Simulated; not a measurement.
Results of PBE-D3(BJ) (PAW) for PbI₂ (R-3m, No. 166).

Run with plane-wave cutoff 520 eV, 8×8×8 k mesh, Fermi–Dirac smearing 0.01 eV, scalar-relativistic PAW data made under PBE.

Computed at the level's own relaxed cell.

Task: What does this level give for the equilibrium lattice constant a and c axis length?

Result: 
- equilibrium lattice constant a: 4.552 Å
- c axis length: 21.175 Å

Spin–orbit coupling is not included; it can shift volumes and moduli of such heavy elements.

Static lattice: no zero-point or thermal effects.

The result took around 40 core-seconds (rough).
